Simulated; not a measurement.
Input:

```
CELL_PARAMETERS angstrom
      0.00000     2.77239     2.77239
      2.77239     0.00000     2.77239
      2.77239     2.77239     0.00000
ATOMIC_POSITIONS crystal
  Si 0.00000 0.00000 0.00000
  Si 0.25000 0.25000 0.25000
```

Method: PBEsol, finite-displacement electron-phonon coupling, linearised Boltzmann equation (plane waves, PAW, scalar-relativistic). Condition of this run: hydrostatic pressure -5 GPa (the target of the relaxation). Cell: relaxed with this functional, without spin-orbit coupling, then loaded as said.

Q: Predict the intrinsic electron mobility at 300 K.

A: 1260 cm²/(V·s).

Scattering by harmonic phonons alone: no impurities, screening or carrier-carrier scattering, bands fixed at 0 K. From a coarser fine mesh the values given move by up to 5 %. The mesh was bound by memory.
